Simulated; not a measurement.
Starting geometry of a relaxation of a model of amorphous Ge-Sb-Te (Ge$_{8}$Sb$_{16}$Te$_{32}$), as a machine-learned potential (CHGNet) left it. It is a model cell: composition and starting density were chosen by hand, and all elements were melted together.

```
GeSb2Te4
1.0
   12.20259     0.00000     0.00000
    0.00000    12.20259     0.00000
    0.00000     0.00000    12.20259
Ge Sb Te
8 16 32
Cartesian
  0.79083   8.30464  11.93691
 10.32439   5.40988  11.28335
  6.34037   1.98159   3.73640
  3.86772   4.79176   9.66491
  0.19860   8.77288   4.80116
  8.26199  10.80145   1.98724
  3.96290   4.32583   5.67382
 10.93907   0.34157   3.79092
  1.23604   6.37594   7.92169
  9.03744  11.39498   6.73017
  4.73527   3.86644   0.08666
 11.14329   3.48259   6.26310
  1.39133   0.01744   2.69471
  2.96724   0.92014   9.55881
 11.35543   1.50806   9.67142
  3.71598   0.33723   6.73916
  6.55027  10.00696   9.47215
  6.45148   7.40450   0.54768
  3.98151   7.48505   3.10990
  0.89633   4.69299   1.98000
  7.38529   3.10041  11.10738
  7.98509   6.09372   5.48145
  0.27728  10.02339   7.92790
  5.20985  11.89480   0.74854
  8.25682   3.09602   5.33800
  7.74309   1.39716   1.36873
  9.85602   9.82058   4.26511
 10.95359   6.49623   6.00249
  8.42512   9.39560  11.82147
  7.93787   8.59631   7.36166
  2.51343   5.95175  12.05919
  4.50866   9.43508  11.55209
  1.69840   9.30793   2.35475
  3.68956   7.39311   8.82133
  2.86573   1.54204   0.45383
  2.71948   1.91157   4.56111
 10.97595   3.11454   3.33746
  5.33037   3.49192   7.77954
 11.83812   0.49776   6.62866
  1.31269  10.84422  10.46874
 11.08031  11.61089   1.25834
  1.43637   3.50860   8.66669
  5.68023   9.98222   2.98814
 11.38212   7.61181   9.64247
  5.19462   6.94630   5.74553
  9.46058   3.60633   8.82295
  8.21616   6.36000   2.55224
  2.54562   9.90434   6.13535
 11.50888   3.06716  12.14376
  5.13242   4.38328   2.89163
  7.52715   5.97553  10.47669
  9.32684  11.63438   9.68500
 11.08493   6.89811   1.35966
  1.80098   5.96514   4.48172
  6.37938  11.98089   5.63526
  5.92008   0.73015   9.85988
```

These are PBE, scalar-relativistic without spin-orbit coupling, PAW (unnamed code default set, large-core Te) (plane waves to 420 eV) values and carry that method's errors. Sampling: one k-point at (1/4, 1/4, 1/4); Fermi-Dirac width 0.05 eV; no spin polarisation. The cell is held.

Neighbours within Ge-Ge 2.85 Å, Ge-Sb 3.00 Å, Ge-Te 3.18 Å, Sb-Sb 3.34 Å, Sb-Te 3.42 Å, Te-Te 3.31 Å count as bonded.

### Question
What does the relaxation do?

### Answer
The energy falls by 124 meV/atom in 48 steps, and the largest force component goes from 0.95 to 0.025 eV/Å. Self-consistency was reached. A later point on a denser mesh shows stress components of up to 1.9 GPa. Mean coordination at one set of cut-offs (metal atoms count anions alone where O, N, F or Cl are present): Ge 4.75 to 3.75, Sb 4.75 to 4.81, Te 3.44 to 3.41.

### Question
Which 6 atoms move most, and how (Å, apart from the cell's own change and a common shift)?

### Answer

| atom | dx | dy | dz |
|---|---|---|---|
| Te43 | 1.31 | -1.44 | 0.76 |
| Te42 | -0.12 | 0.81 | 1.49 |
| Sb17 | 0.57 | 0.56 | 1.35 |
| Ge8 | -0.18 | 0.20 | 1.48 |
| Te49 | -1.45 | -0.10 | -0.27 |
| Te47 | 0.44 | -1.23 | -0.63 |
